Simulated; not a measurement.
A computed series for Zr: alloy series

The parent structure is Zr in the hcp (Mg type) structure (space group P6_3/mmc, No. 194; a = 3.232 Å, c = 5.174 Å).

The other end (x = 1) is Hf in the hcp (Mg type) structure (space group P6_3/mmc, No. 194): 22.53 Å³/atom, gap zero.

Hf replaces a fraction x of Zr; each row is one arrangement (x, atoms in the cell, starting space group or random), fully relaxed.

Levels (PAW, earlier PAW set): PBE (420 eV, no spin-orbit coupling); r2SCAN (500 eV, no spin-orbit coupling).

The base cell above is that of PBE; each level relaxes its own structures.

| case | volume per atom, PBE | volume per atom, r2SCAN |
|---|---|---|
| x(Hf) = 0.375, 8 atoms, Pmm2 | 23.08 Å³ | 23.07 Å³ |
| x(Hf) = 0.375, 8 atoms, Amm2 | 23.08 Å³ | 23.07 Å³ |
| x(Hf) = 0.625, 8 atoms, Pm | 22.86 Å³ | 22.78 Å³ |

The two levels differ by at most about 0.08 Å³. They put the cases in the same order.

Each cell is one ordered arrangement of few atoms, which overstates ordering effects compared with a random alloy. No phonon test of stability was made. All final runs are without spin polarisation.
